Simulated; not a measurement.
Base system: VN (space group P-6m2, No. 187; a cell from a computed database, its experimental status unchecked).

```xyz
2
Lattice="2.7107 0.0000 0.0000 -1.3553 2.3475 0.0000 0.0000 0.0000 2.6215" Properties=species:S:1:pos:R:3 pbc="T T T"
V      1.3553     0.7825     0.0000
N      0.0000     1.5650     1.3108
```

The other end (x = 1) is VSb (space group P-6m2, No. 187; a hypothetical phase, not in the database extracts checked): 18.16 Å³/atom, gap zero; this end may not be an ambient phase.

Calculations: PBEsol/PAW, no spin-orbit coupling, earlier PAW set.

For the base:

```
Item              Result
---------------  -------
Volume per atom  8.34 Å³
```

Modification: a fraction x = 0.333 of the N sites is given to Sb, ordered in a cell of 6 atoms (starting symmetry P-6m2) and fully relaxed.

Tabulated Pauling electronegativity and covalent radius: N 3.04, 0.71 Å; Sb 2.05, 1.39 Å.

Starting cell:

```yaml
crystal:
  lattice:
    - [-1.51344, -2.62136, 0.00000]
    - [-1.51344, 2.62136, 0.00000]
    - [0.00000, 0.00000, -8.78197]
  atoms:
    - { symbol: V, position: [0.33333, 0.66667, 0.00000] }
    - { symbol: V, position: [0.33333, 0.66667, 0.66667] }
    - { symbol: V, position: [0.33333, 0.66667, 0.33333] }
    - { symbol: Sb, position: [0.66667, 0.33333, 0.83333] }
    - { symbol: N, position: [0.66667, 0.33333, 0.50000] }
    - { symbol: N, position: [0.66667, 0.33333, 0.16667] }
```

What happens to the volume per atom, mixing energy and mean first-shell distances?

The volume per atom rises by 2.96 Å³ to 11.30 Å³; the mixing energy comes out as +0.32 eV/atom (to 0.01 eV only: unlike meshes or grids) (against an end that may be hypothetical); the mean first-shell distances is N–V 2.082 Å (end compound 2.041 Å), Sb–V 2.794 Å (end compound 2.672 Å).

These are small ordered cells, not random alloys; other orderings at the same x differ. Spin-orbit coupling, missing from the scalar runs, can matter with Sb. Stability against distortions was not tested. Starting moments died away, wholly or in part, for x(Sb) = 0.333, 6 atoms, P-6m2, the base and N → Sb; another magnetic solution may exist. All final runs are without spin polarisation. The zero or small gap of VN can change with the level of theory.
